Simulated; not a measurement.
Subject: the energy of configuration A over configuration B. The value is E(A) − E(B).

Cell A: a slab of Al (fcc, Fm-3m) cut along (111), 37 atoms, hexagonal cell of 8.57 Å (63.6 Å²), symmetry Cm, 9.1 Å thick under 16 Å of vacuum, in-plane vectors held at the crystal's; planes from bottom to top: Al9 × 3 | Al8 | Sn | Al, its two faces unlike (dipole correction applied); Sn in place of one Al of the top Al plane, raised out of that plane but still next to its six Al neighbours there; added atom, above the top plane and beside the Sn: Al bound to 3 Al at 2.67–2.74 Å; spin state with PBE: run without spin, k-point mesh 5×5×1.
```yaml
crystal:
  lattice:
    - [8.57249, 0.00000, 0.00000]
    - [4.28625, 7.42399, 0.00000]
    - [0.00000, 0.00000, 25.09480]
  atoms:
    - { symbol: Al, position: [0.99737, 0.99737, 0.32074] }
    - { symbol: Al, position: [0.33197, 0.99886, 0.31777] }
    - { symbol: Al, position: [0.66311, 0.99826, 0.31826] }
    - { symbol: Al, position: [0.99886, 0.33197, 0.31777] }
    - { symbol: Al, position: [0.33182, 0.33182, 0.31610] }
    - { symbol: Al, position: [0.66177, 0.33372, 0.31791] }
    - { symbol: Al, position: [0.99826, 0.66311, 0.31826] }
    - { symbol: Al, position: [0.33372, 0.66177, 0.31791] }
    - { symbol: Al, position: [0.66422, 0.66422, 0.31893] }
    - { symbol: Al, position: [0.10955, 0.10955, 0.41146] }
    - { symbol: Al, position: [0.44126, 0.10942, 0.41104] }
    - { symbol: Al, position: [0.77245, 0.11018, 0.41244] }
    - { symbol: Al, position: [0.10942, 0.44126, 0.41104] }
    - { symbol: Al, position: [0.44196, 0.44196, 0.41136] }
    - { symbol: Al, position: [0.77357, 0.44320, 0.41191] }
    - { symbol: Al, position: [0.11018, 0.77245, 0.41244] }
    - { symbol: Al, position: [0.44320, 0.77357, 0.41191] }
    - { symbol: Al, position: [0.77480, 0.77480, 0.41202] }
    - { symbol: Al, position: [0.88825, 0.21977, 0.50240] }
    - { symbol: Al, position: [0.22191, 0.22191, 0.50381] }
    - { symbol: Al, position: [0.54718, 0.22171, 0.50465] }
    - { symbol: Al, position: [0.88749, 0.55056, 0.50447] }
    - { symbol: Al, position: [0.22171, 0.54718, 0.50465] }
    - { symbol: Al, position: [0.55277, 0.55277, 0.50423] }
    - { symbol: Al, position: [0.88503, 0.88503, 0.50250] }
    - { symbol: Al, position: [0.21977, 0.88825, 0.50240] }
    - { symbol: Al, position: [0.55056, 0.88749, 0.50447] }
    - { symbol: Al, position: [0.99586, 0.99586, 0.59413] }
    - { symbol: Al, position: [0.32769, 0.00429, 0.59585] }
    - { symbol: Al, position: [0.66358, 0.99461, 0.59648] }
    - { symbol: Al, position: [0.00429, 0.32769, 0.59585] }
    - { symbol: Sn, position: [0.33829, 0.33829, 0.64066] }
    - { symbol: Al, position: [0.67688, 0.31498, 0.59449] }
    - { symbol: Al, position: [0.99461, 0.66358, 0.59648] }
    - { symbol: Al, position: [0.31498, 0.67688, 0.59449] }
    - { symbol: Al, position: [0.66316, 0.66316, 0.60070] }
    - { symbol: Al, position: [0.53293, 0.53293, 0.67817] }
```

Cell B: a slab of Al (fcc, Fm-3m) cut along (111), 37 atoms, hexagonal cell of 8.57 Å (63.6 Å²), symmetry P3m1, 9.2 Å thick under 16 Å of vacuum, in-plane vectors held at the crystal's; planes from bottom to top: Al9 × 4 | Sn, its two faces unlike (dipole correction applied); added, foreign or displaced atoms, above the top plane: Sn bound to 3 Al at 2.77 Å; spin state with PBE: run without spin, k-point mesh 5×5×1.
```
CELL_PARAMETERS angstrom
      8.57249     0.00000     0.00000
      4.28625     7.42399     0.00000
      0.00000     0.00000    25.24447
ATOMIC_POSITIONS crystal
  Al 0.99953 0.99953 0.31678
  Al 0.33428 0.99953 0.31678
  Al 0.66676 0.99981 0.31695
  Al 0.99953 0.33428 0.31678
  Al 0.33443 0.33443 0.31708
  Al 0.66447 0.33443 0.31708
  Al 0.99981 0.66676 0.31695
  Al 0.33443 0.66447 0.31708
  Al 0.66676 0.66676 0.31695
  Al 0.11111 0.11111 0.40917
  Al 0.44427 0.11200 0.41017
  Al 0.77707 0.11200 0.41017
  Al 0.11200 0.44427 0.41017
  Al 0.44444 0.44444 0.41116
  Al 0.77707 0.44427 0.41017
  Al 0.11200 0.77707 0.41017
  Al 0.44427 0.77707 0.41017
  Al 0.77778 0.77778 0.40932
  Al 0.88978 0.22178 0.50036
  Al 0.22178 0.22178 0.50036
  Al 0.55573 0.22186 0.50318
  Al 0.88886 0.55560 0.49994
  Al 0.22186 0.55573 0.50318
  Al 0.55573 0.55573 0.50318
  Al 0.88886 0.88886 0.49994
  Al 0.22178 0.88978 0.50036
  Al 0.55560 0.88886 0.49994
  Al 0.99926 0.99926 0.59197
  Al 0.33482 0.99926 0.59197
  Al 0.66734 0.99865 0.59358
  Al 0.99926 0.33482 0.59197
  Al 0.32719 0.32719 0.59674
  Al 0.67896 0.32719 0.59674
  Al 0.99865 0.66734 0.59358
  Al 0.32719 0.67896 0.59674
  Al 0.66734 0.66734 0.59358
  Sn 0.44444 0.44444 0.68195
```

All numbers come from an electronic-structure code, plane waves with PAW, the program's default PAW set, cutoff 420 eV, 500 eV for r2SCAN. The structures are at rest with PBE, within the held lattices; other levels are single points on them. Neutral cells; Fermi-Dirac smearing of at most 0.10 eV in the solids, energies taken to zero width. The lattices are those relaxed with PBE, so at other levels the solids can be strained, which adds to the spread. Larger cells are relaxed from a start prepared with the learned potential CHGNet, on a coarser mesh till forces fall under 0.03 eV/Å, which some starts already meet. A dispersion term (D3(BJ), or D4 for r2SCAN) was computed beside these levels and is taken off wherever the name lacks it. Static lattices, no vibrational contributions. Cells are local rest points, mostly with their start's symmetry. Spin-orbit coupling is left out. No correction for cell size. Cell A has symmetry Cm and got no random move, so less symmetric positions, which may lie lower, weren't tried. Cell B has symmetry P3m1 and got no random move, so less symmetric positions, which may lie lower, weren't tried.

**Question.** What value does PBE give?

**Answer.** 0.61 eV for A less B, so B lies lower.

**Question.** List the value at the remaining levels and say how far they part.

**Answer.** 
```
Functional  value (eV)  less PBE
----------  ----------  --------
r2SCAN            0.78      0.17
```

The levels span 0.17 eV, from PBE (0.61) to r2SCAN (0.78).
